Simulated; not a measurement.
## Re on the Mo site (bcc Mo host)

The numbers are results of PBE, PAW (plane waves to 420 eV), not measurements. Details: 54-site cell; 4×4×4 shifted k-points; start: the Mo site; no spin–orbit coupling; finite-size errors of tenths of an eV; the relaxation kept the symmetry of the starting site.

Neighbours after relaxation, in Å: of the Re atom: Mo 2.73, Mo 2.73, Mo 2.73, Mo 2.73, Mo 2.73, Mo 2.73, Mo 2.73, Mo 2.73 (the shell may go on).

Formation energies E_f are those of the neutral cell. Chemical conditions: host crystal and elements as references (Δμ(Mo) = 0.00 eV, Δμ(Re) = 0.00 eV; Re taken from its element, since no compound that bounds it was computed at this level; only phases computed here count, gases as isolated molecules at 0 K). Reference phases: Mo: bcc Mo, Re: hcp Re.

```csv
charge,moment (μB),point group,largest move off a lattice site (Å),"E_f, host crystal and elements as references (eV)"
0,not spin-polarised,Oh,0.00,0.01
```

Point groups are those of the whole cell at tolerances of 0.03 and 0.1 Å ("near" where only the looser one holds); none is given for unsettled states.

All states together cost around 7 core-minutes (rough).
